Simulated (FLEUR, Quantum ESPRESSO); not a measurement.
## One structure in several programs: TbCoSi (P4/nmm, 6 atoms in the cell)

Self-consistent single point.

```
TbCoSi
1.0
    4.01780     0.00000     0.00000
    0.00000     4.01780     0.00000
    0.00000     0.00000     6.52487
Tb Co Si
2 2 2
Direct
  0.50000   0.00000   0.68707
  0.00000   0.50000   0.31293
  0.00000   0.00000   0.00000
  0.50000   0.50000   0.00000
  0.00000   0.50000   0.81896
  0.50000   0.00000   0.18104
```
Moments meant for the start (each program seeds them in its own way; μB, in the order of the atoms Tb Tb Co Co Si Si): 6.0 6.0 3.0 3.0 0.0 0.0.

All programs got the same cell, k-point mesh and kind of occupations, and parallel starting moments (FLEUR started Tb at 5.0 μB instead of 6.0; in FLEUR's words: jspins = 2; fermiSmearingEnergy = 0.00367493 Htr; mesh (inpgen div1-3) = 5 5 4); potentials, basis and cutoffs are each program's usual ones.

```json
[
 {"code": "FLEUR", "model": "PBEsol, all-electron FLAPW (FLEUR), scalar-relativistic valence", "largest force (eV/Å)": "0.273", "size of the net moment (μB/atom)": "2.15", "cutoff": "Kmax 4 1/bohr"},
 {"code": "Quantum ESPRESSO", "model": "PBEsol, SSSP 1.1.2 efficiency (PBE) pseudopotentials", "largest force (eV/Å)": "0.247", "size of the net moment (μB/atom)": "2.14", "cutoff": "50 Ry"}
]
```

Size of the force on each atom (eV/Å): Sizes of forces hide their directions.

| code | Tb1 | Tb2 | Co3 | Co4 | Si5 | Si6 |
|---|---|---|---|---|---|---|
| FLEUR | 0.273 | 0.273 | 0.000 | 0.000 | 0.226 | 0.226 |
| Quantum ESPRESSO | 0.188 | 0.188 | 0.000 | 0.000 | 0.247 | 0.247 |

The spread over the programs that give each value: largest force within 0.026 eV/Å (but it sits on Tb in FLEUR and on Si in Quantum ESPRESSO, and the forces on Tb differ by far more); size of the net moment within 0.01 μB/atom.

The starting cell comes from a database of computed structures (which also holds hypothetical and non-ambient phases and stackings), without a prior relaxation at this level. On FLEUR's run: Spin-orbit coupling is off. The magnetic order is the one reached from the typed start; others were not searched systematically. With U or open f shells several self-consistent states can exist. The f electrons are in the valence without U or exact exchange, which can misplace them near the Fermi level. Spin-orbit terms, which matter for f shells, are left out. Values depend on the basis (sphere radii, cutoffs, local orbitals), which need not be converged.

### Question
Why do the programs differ, and what cannot be compared?

### Answer
Differences of this kind can come from the potentials, where these differ, and from what each basis and cutoff leave unconverged. The valence holds different numbers of electrons (FLEUR 76, Quantum ESPRESSO 80). The zero of total energies and Fermi levels follows the potentials and each program's conventions, so they are not compared here. FLEUR treats all electrons, but the usual bases taken here (sphere radii, linearisation, local orbitals, empty states) were not tested for convergence, so the values are no reference for the others. Site moments depend on each program's spheres or projections; the total moment of the cell does not.

Left out of this page: unnamed code (with a known weakness of the program); Elk (stopped by limits of time or memory).
